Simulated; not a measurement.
Starting structure for NH3 on the 1x1 (10-10) surface of wurtzite ZnO (cut with top plane O + Zn), one in a 2x1 cell, started at the site 'top O'.

Host crystal: wurtzite ZnO, with a band gap (PBE, scalar-relativistic without spin-orbit coupling).

```xyz
36
Lattice="6.5590 0.0000 0.0000 0.0000 5.2938 0.0000 0.0000 0.0000 28.5000" Properties=species:S:1:pos:R:3 pbc="T T T"
O      1.6397     1.9980     9.5337
O      4.9192     1.9980     9.5337
Zn     1.6397     5.4592     9.8703
Zn     4.9192     5.4592     9.8703
O      0.0000     4.6170    10.4747
O      3.2795     4.6170    10.4747
Zn     0.0000     2.6193    10.3425
Zn     3.2795     2.6193    10.3425
O      0.0000     1.9680    12.3364
O      3.2795     1.9680    12.3364
Zn     0.0000     5.2726    12.4339
Zn     3.2795     5.2726    12.4339
O      1.6397     4.6064    13.3227
O      4.9192     4.6064    13.3227
Zn     1.6397     2.5965    13.2567
Zn     4.9192     2.5965    13.2567
O      1.6397     1.9595    15.1773
O      4.9192     1.9595    15.1773
Zn     1.6397     5.2434    15.2433
Zn     4.9192     5.2434    15.2433
O      0.0000     4.6149    16.1636
O      3.2795     4.6149    16.1636
Zn     0.0000     2.6257    16.0661
Zn     3.2795     2.6257    16.0661
O      0.0000     1.9701    18.0253
O      3.2795     1.9701    18.0253
Zn     0.0000     5.2662    18.1575
Zn     3.2795     5.2662    18.1575
O      1.6397     4.6449    18.9663
O      4.9192     4.6449    18.9663
Zn     1.6397     2.8123    18.6297
Zn     4.9192     2.8123    18.6297
N      1.6397     4.6449    20.6663
H      2.5797     4.6449    21.0463
H      1.1697     5.4590    21.0463
H      1.1697     3.8309    21.0463
```

Computed with PBE (plane waves to 420 eV, PAW).

Slab: 36 atoms, 9.4 Å thick at the start under the adsorbate (thin: gaps and levels are the slab's own); k 3x4x1, smearing 0.01 eV, dipole-corrected; 16 atoms held, the rest relaxed; no symmetry held; no spin, no spin-orbit, no U, no dispersion correction. Held atoms (counted from 1): 1, 2, 3, 4, 5, 6, 7, 8, 9, 10, 11, 12, 13, 14, 15, 16.

Question: Which atoms move most when this structure relaxes, how far, and what energy is gained?

Answer: the energy falls by 4.78 eV. At the end it is bonded to Zn. In PBE it is, or lies within 0.03 eV of, the lowest of the starts that converged. Moves over a fifth of the largest (Å, atoms counted from 1):

```
atom     Δx     Δy     Δz
----  -----  -----  -----
H35   -0.35  -3.86   0.24
H36    0.47  -3.29  -0.81
N33    0.01  -3.14   0.02
H34   -0.11  -3.05   0.23
```

Path of the relaxation:

| step | E − E_final (eV) |
|---|---|
| 1 | 4.781 |
| 7 | 1.311 |
| 13 | 0.746 |
| 19 | 0.420 |
| 26 | 0.298 |
| 32 | 0.187 |
| 38 | 0.028 |
| 45 | 0.000 |
